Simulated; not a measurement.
Subject: the energy of one form of Ge over another. The value is E(A) − E(B), in meV per atom.

A: Ge (I4₁32), 4 atoms in the cell; this is a structure built by hand that this text hasn't matched to a measured one, k-point mesh 8×8×8 on the run's own vectors.
```yaml
crystal:
  lattice:
    - [-3.46194, 3.46194, 3.46194]
    - [3.46194, -3.46194, 3.46194]
    - [3.46194, 3.46194, -3.46194]
  atoms:
    - { symbol: Ge, position: [0.50000, 0.00000, 0.25000] }
    - { symbol: Ge, position: [0.25000, 0.25000, 0.25000] }
    - { symbol: Ge, position: [0.00000, 0.25000, 0.50000] }
    - { symbol: Ge, position: [0.25000, 0.50000, 0.00000] }
```

B: Ge (diamond, Fd-3m), 2 atoms in the cell, k-point mesh 10×10×10 on the run's own vectors.
```yaml
crystal:
  lattice:
    - [0.00000, 2.88099, 2.88099]
    - [2.88099, 0.00000, 2.88099]
    - [2.88099, 2.88099, 0.00000]
  atoms:
    - { symbol: Ge, position: [0.50000, 0.50000, 0.50000] }
    - { symbol: Ge, position: [0.75000, 0.75000, 0.75000] }
```

Computed with an electronic-structure code (plane waves, PAW), its PAW set soft_1, cutoff 420 eV, 500 eV for r2SCAN. The structures are at rest with PBE; other levels are single points on them. Neutral cells; Fermi-Dirac smearing of at most 0.05 eV in the solids, energies taken to zero width. The lattices are those relaxed with PBE, so at other levels the solids can be strained, which can widen or narrow the spread. A dispersion term (D3(BJ), or D4 for r2SCAN) was computed beside these levels and is taken off wherever the name lacks it. Space groups of crystals are read within 0.01 Å. No zero-point or thermal terms. No phonons were computed, so the higher form may be unstable once its symmetry is let go.

Q: What is the computed value (r2SCAN)?

A: 1033 meV/atom for A less B, so Ge (diamond, Fd-3m) (B) lies lower.

Q: What do the other levels give, and how wide is the spread?

A: 
```tsv
Method	value (meV/atom)	less r2SCAN
PBE	878	-155
```

The levels shown span 155 meV/atom, from PBE (878) to r2SCAN (1033).

The program is a first-principles code.
